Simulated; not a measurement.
Start from Cu in the fcc (Cu type) structure (space group Fm-3m, No. 225; relaxed with 0.1 eV smearing).

```
Cu
1.0
    0.00000     1.81450     1.81450
    1.81450     0.00000     1.81450
    1.81450     1.81450     0.00000
Cu
1
Cartesian
  0.00000   0.00000   0.00000
```

Cartesian axes are those of the cell as printed.

Calculations: PBE, without spin-orbit coupling, earlier PAW set.

For the base:

Shortest interatomic distance: 2.566 Å
Pressure: 0.0 GPa

Perturbation: strain tensor (xx, yy, zz, yz, xz, xy) = (−0.07, +0.62, −0.74, −0.42, −0.82, −0.03) %; the atoms relax in the strained cell.

**Question.** Estimate the effect on the energy relative to the base, shortest interatomic distance and pressure.

**Answer.** The energy rises by 1.2 meV/atom; the shortest interatomic distance drops by 0.031 Å (2.566 Å → 2.535 Å); the pressure (mean of the normal stresses, compression positive) goes from zero to 0.3 GPa.

No phonon test of stability was made. The final runs are not spin-polarised.
